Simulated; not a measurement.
# ZnS: element substitutions

Base system: ZnS in the zinc blende structure (space group F-43m, No. 216; a = 5.3569 Å).

Each row replaces one element on all its sites; cell and atoms are relaxed.

Method: Kohn–Sham DFT with the PBEsol functional, run with PAW and 420 eV plane waves, without spin-orbit coupling, earlier PAW set.

```tsv
variant	band gap	lattice parameter a
base	2.08 eV	5.357 Å
Zn → Cd	1.01 eV	5.825 Å
S → Pt	zero	[?]
Zn → Hg	zero	5.876 Å
S → Se	[?]	5.634 Å
```

Q: Some entries are withheld; estimate them.

A: 
- S → Pt, lattice parameter a: 5.563 Å
- S → Se, band gap: 1.23 eV

Spin-orbit coupling, missing from the scalar runs, can matter with Hg and Pt. No phonon test of stability was made. As relaxed here, ZnPt is a hypothetical phase, not in the database extracts checked. All final runs are without spin polarisation. The zero or small gap of HgS can change with the level of theory.
